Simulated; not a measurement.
Start of a relaxation of (Hf,Ti)O2 alloy cell Hf3TiO8 (monoclinic (baddeleyite) start), prepared with a machine-learned potential:

```yaml
crystal:
  lattice:
    - [10.00834, 0.00000, -1.70956]
    - [0.00000, 5.12079, 0.00000]
    - [0.00456, 0.00000, 5.27309]
  atoms:
    - { symbol: Hf, position: [0.14469, 0.46067, 0.71173] }
    - { symbol: Hf, position: [0.63501, 0.45797, 0.70401] }
    - { symbol: Ti, position: [0.36385, 0.55205, 0.29578] }
    - { symbol: Hf, position: [0.86529, 0.54178, 0.29305] }
    - { symbol: Hf, position: [0.35531, 0.96066, 0.78827] }
    - { symbol: Hf, position: [0.86499, 0.95797, 0.79599] }
    - { symbol: Ti, position: [0.13615, 0.05205, 0.20422] }
    - { symbol: Hf, position: [0.63471, 0.04178, 0.20695] }
    - { symbol: O, position: [0.04097, 0.16573, 0.85373] }
    - { symbol: O, position: [0.53449, 0.16082, 0.84601] }
    - { symbol: O, position: [0.46144, 0.81364, 0.15701] }
    - { symbol: O, position: [0.97329, 0.83429, 0.15755] }
    - { symbol: O, position: [0.45903, 0.66573, 0.64627] }
    - { symbol: O, position: [0.96551, 0.66082, 0.65399] }
    - { symbol: O, position: [0.03856, 0.31364, 0.34299] }
    - { symbol: O, position: [0.52671, 0.33429, 0.34245] }
    - { symbol: O, position: [0.22199, 0.75007, 0.97319] }
    - { symbol: O, position: [0.72600, 0.74282, 0.97827] }
    - { symbol: O, position: [0.27610, 0.26490, 0.03933] }
    - { symbol: O, position: [0.77636, 0.25526, 0.02404] }
    - { symbol: O, position: [0.27801, 0.25007, 0.52681] }
    - { symbol: O, position: [0.77400, 0.24282, 0.52173] }
    - { symbol: O, position: [0.22390, 0.76490, 0.46067] }
    - { symbol: O, position: [0.72364, 0.75526, 0.47596] }
```

Calculation: PBE (plane waves to 420 eV, PAW). Scalar-relativistic, without spin–orbit coupling; the runs are not spin-polarised. Its k-point mesh 2×4×4, Fermi–Dirac width 0.01 eV.

Held fixed: nothing of the cell; free forces relaxed under 0.03 eV/Å.

What does it relax into, and how much energy is released?

The energy falls by 0.056 eV, and the end has space group P2_1, which the start had and the run cannot lower.

```yaml
crystal:
  lattice:
    - [10.01834, 0.00000, -1.70760]
    - [0.00000, 5.14866, 0.00000]
    - [0.00715, 0.00000, 5.28219]
  atoms:
    - { symbol: Hf, position: [0.14419, 0.45848, 0.71420] }
    - { symbol: Hf, position: [0.63407, 0.45844, 0.70440] }
    - { symbol: Ti, position: [0.36240, 0.55589, 0.28776] }
    - { symbol: Hf, position: [0.86464, 0.54437, 0.29003] }
    - { symbol: Hf, position: [0.35581, 0.95848, 0.78580] }
    - { symbol: Hf, position: [0.86593, 0.95844, 0.79560] }
    - { symbol: Ti, position: [0.13760, 0.05589, 0.21224] }
    - { symbol: Hf, position: [0.63536, 0.04437, 0.20997] }
    - { symbol: O, position: [0.04096, 0.16662, 0.85817] }
    - { symbol: O, position: [0.53286, 0.16318, 0.84659] }
    - { symbol: O, position: [0.46410, 0.81114, 0.15559] }
    - { symbol: O, position: [0.97527, 0.83285, 0.15791] }
    - { symbol: O, position: [0.45904, 0.66662, 0.64183] }
    - { symbol: O, position: [0.96714, 0.66318, 0.65341] }
    - { symbol: O, position: [0.03590, 0.31114, 0.34441] }
    - { symbol: O, position: [0.52473, 0.33285, 0.34209] }
    - { symbol: O, position: [0.22465, 0.74534, 0.97736] }
    - { symbol: O, position: [0.72586, 0.74314, 0.97942] }
    - { symbol: O, position: [0.27665, 0.26398, 0.04018] }
    - { symbol: O, position: [0.77624, 0.25657, 0.02244] }
    - { symbol: O, position: [0.27535, 0.24534, 0.52264] }
    - { symbol: O, position: [0.77414, 0.24314, 0.52058] }
    - { symbol: O, position: [0.22335, 0.76398, 0.45982] }
    - { symbol: O, position: [0.72376, 0.75657, 0.47756] }
```
